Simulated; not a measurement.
monolayer 1H WTe2 (a metastable form) under biaxial strain, atoms relaxed at each strain; no spin-orbit coupling. The unstrained cell has an area of 10.967 Å². With ΔE the energy over the unstrained sheet and ε the strain as a fraction, ΔE/ε² = A·(C11 + C12) + c·ε for a hexagonal sheet at rest.

Level of theory: PBE (plane waves to 420 eV, PAW).

```json
[
 {"run": "-4 %", "strain (%)": "-4", "ΔE/ε² (eV a cell)": "77.0"},
 {"run": "-2 %", "strain (%)": "-2", "ΔE/ε² (eV a cell)": "?"},
 {"run": "+2 %", "strain (%)": "2", "ΔE/ε² (eV a cell)": "69.2"},
 {"run": "+4 %", "strain (%)": "4", "ΔE/ε² (eV a cell)": "66.5"},
 {"run": "+6 %", "strain (%)": "6", "ΔE/ε² (eV a cell)": "64.2"}
]
```

Fit a straight line y = a·x + b by least squares to the 4 complete rows (x: strain (%); y: ΔE/ε² (eV a cell)).

the means are x̄ = 2.00 and ȳ = 69.225; Σ(x − x̄)² = 56.000 and Σ(x − x̄)(y − ȳ) = -72.200, so a = -1.289 and b = ȳ − a·x̄ = 71.80. The largest residual is 0.15. The intercept gives the biaxial modulus C11 + C12 = b/A = 105 N/m (1 eV/Å² = 16.02 N/m); the slope is the softening under tension.

What does the line predict for the withheld row, -2 %, and what did the calculation give?

the line gives 74.4; the calculation gave 73.2, a miss of -1.2, larger than any residual of the fitted rows. Dividing by ε² magnifies small energy errors and any stress left in the unstrained sheet most at the smallest strains, so this miss is no sign of a real kink in the elastic response.
